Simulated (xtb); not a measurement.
xtb 6.7.1, GFN2-xTB: Ni(hfac)(k2OAc)(dme), charge 0, multiplicity 3, 38 atoms. The geometry is a generated start, not checked to be a minimum at this level.

```yaml
run_flags: --grad
method: GFN2-xTB
"--acc": 1 (default)
"--etemp (K)": 300 (default)
basis_functions: 116
valence_electrons: 146
```

Charge 0 and multiplicity 3 are set for this test and not shown to be the ground state. GFN-xTB has no spin term: --uhf 2 sets the occupations alone.

One run each on 1 thread. Values of broydamp tried: 0.02, 0.05, 0.1, 0.2, 0.4 (default), 0.6, 0.8, 1.

Question: How does the count of SCC iterations change with broydamp, and where is it least?

Answer: Fewest SCC iterations, within one of each other: 0.2 with 15, 0.4 (default) with 14. The count rises to 29 at 0.02. All converge to one solution.

```csv
broydamp,SCC iterations,end
0.02,29,same solution
0.05,20,same solution
0.1,17,same solution
0.2,15,same solution
0.4 (default),14,same solution
0.6,16,same solution
0.8,18,same solution
1,20,same solution
```
